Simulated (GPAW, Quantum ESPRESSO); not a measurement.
PrAlCu4 (P-6m2, 6 atoms in the cell) computed with different codes at matched settings

Self-consistent single point, at a second geometry (lattice scaled by 0.98). First geometry:

```xyz
6
Lattice="5.4737 0.0000 0.0000 -2.7369 4.7404 0.0000 0.0000 0.0000 4.1275" Properties=species:S:1:pos:R:3 pbc="T T T"
Pr     0.0000     0.0000     0.0000
Al     0.0000     3.1603     0.0000
Cu     2.7369     1.5801     0.0000
Cu     2.7369     0.0087     2.0637
Cu     1.3760     2.3658     2.0637
Cu     4.0977     2.3658     2.0637
```
Moments meant for the start (each program seeds them in its own way; μB, in the order of the atoms Pr Al Cu Cu Cu Cu): 2.0 0.0 0.0 0.0 0.0 0.0.

Shared settings, as Quantum ESPRESSO writes them: occupations = smearing; smearing = fermi-dirac; degauss = 0.0073499 Ry; nspin = 2; K_POINTS = automatic 4 4 5 0 0 0. Potentials and cutoffs stand in the table.

| code | model | ΔF from the first geometry (meV/atom) | pressure (GPa) | largest force (eV/Å) | cutoff |
|---|---|---|---|---|---|
| Quantum ESPRESSO | LDA (PZ), SSSP 1.1.2 efficiency (PBE) pseudopotentials | -13.0 | -12.54 | 0.113 | 50 Ry |
| GPAW | LDA (Perdew-Wang 92), GPAW PAW datasets LDA (gpaw-data 1.0.1) | -82.7 | -11.36 | 0.094 | 800 eV |

Quantum ESPRESSO's energy change joins two different magnetic states: its run at the first geometry ended with 2.52 μB per cell, the one at the second geometry without a moment. Its ΔF is therefore not the energy of compression alone, and doesn't fit its pressures. GPAW ended non-magnetic at both geometries, although it too started from a moment on Pr. With a partly filled f shell, this need not be its lowest state either, so its values hold for the non-magnetic state only. It too has the f electrons in the valence without U, and no spin-orbit coupling.

On Quantum ESPRESSO's run: spin-orbit coupling is off. The starting moments vanished: the run ended non-magnetic, which need not be the lowest state. The f electrons are in the valence without U or exact exchange, which can misplace them near the Fermi level. Spin-orbit terms, which matter for f shells, are left out.

The spread over the programs that give each value: ΔF from the first geometry within 69.7 meV/atom (this includes Quantum ESPRESSO's change of magnetic state, so it doesn't measure how well the codes agree); pressure within 1.18 GPa; largest force within 0.019 eV/Å.

The starting cell comes from a database of computed structures (which also holds hypothetical and non-ambient phases and stackings), without a prior relaxation at this level. Its lattice was rescaled by a random factor within 2.5 % of one. For this run, on top of that: lattice scaled by 0.98.

Left out of this page: unnamed code (with a known weakness of the program).
